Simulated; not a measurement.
Effective masses and thermopower of BAs (I-4m2)

```xyz
2
Lattice="0.0000 2.3590 2.5375 2.3590 0.0000 2.5375 2.3590 2.3590 0.0000" Properties=species:S:1:pos:R:3 pbc="T T T"
B      0.0000     0.0000     0.0000
As     1.1795     1.1795     1.2687
```

Calculation: PBE with spin-orbit coupling, rigid bands (plane waves, PAW). Condition of this run: uniaxial stress along [001] of -16 GPa (compression positive) (the target of the relaxation). How the cell was made: cell and atoms relaxed with PBEsol, then loaded as said.

| Item | Result |
|---|---|
| band gap | 0.62 eV |
| electron conductivity mass (300 K, dilute) | 0.37 (x), 0.37 (y), 0.24 (z) mₑ |
| hole conductivity mass (300 K, dilute) | 0.30 (x), 0.30 (y), 0.24 (z) mₑ |
| effective density of states N_c (300 K) | 2.3e19 cm⁻³ |
| effective density of states N_v (300 K) | 4.0e18 cm⁻³ |
| density-of-states mass, electrons | 0.95 mₑ |
| density-of-states mass, holes | 0.29 mₑ |
| Seebeck coefficient, n-type 1e19 cm⁻³, 300 K | -290 μV/K |
| best n-type power factor at 300 K for τ = 10 fs (best axis; densities from 1e16 to 1e21 cm⁻³ tried, whether or not they can be reached) | 15.9 μW/(cm·K²) at 1e20 cm⁻³ |
| Seebeck coefficient, p-type 1e19 cm⁻³, 300 K | 205 μV/K |
| best p-type power factor at 300 K for τ = 10 fs (best axis; densities from 1e16 to 1e21 cm⁻³ tried, whether or not they can be reached) | 7.4 μW/(cm·K²) at 1e20 cm⁻³ |

Rigid bands; masses and Seebeck coefficients take one relaxation time τ for all states and one kind of carrier; polarons and phonon drag are left out. Geometry: cell and atoms relaxed with PBEsol.
